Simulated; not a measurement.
For K₂PtCl₆ (model structure, started from the K2PtCl6 type, Fm-3m, No. 225, 9 atoms in the cell), LDA (PAW) gives:

```
Property                    Value
-------------------  ------------
lattice parameter a       9.430 Å
cohesive energy      3.64 eV/atom
band gap                  1.46 eV
```

**Question.** What does r²SCAN+rVV10 (PAW) give for the same quantities?

**Answer.** 
- lattice constant a: 9.661 Å (goes up by 2.4 %)
- cohesive energy: 3.28 eV/atom (decreases by 0.36 eV/atom)
- band gap: 1.95 eV (rises by 0.49 eV)

Changes are worked out from the printed values.

The cohesive energies refer to free atoms. The Pt atom was run with two unpaired electrons under LDA but with no net spin under r²SCAN+rVV10, so their difference also holds this change of atomic state. The real Pt atom has a triplet ground state.

Unless a cell is named, each level is at its own relaxed cell (LDA 23.30, r²SCAN+rVV10 25.05 Å³/atom).

Levels without +SOC leave out spin–orbit coupling, which shifts energies and cells of such heavy elements.

Levels without +SOC have no spin–orbit coupling; where heavier elements are present it shifts gaps, mostly down, and can invert bands. Density-functional gaps are differences of (generalised) Kohn–Sham levels.

The program's density-functional and Hartree–Fock values are scalar-relativistic unless marked +SOC, with PAW data made under PBE.

The model structure was built from the prototype and then relaxed at each level. K₂PtCl₆ is a known compound, and the structure type is named after it.
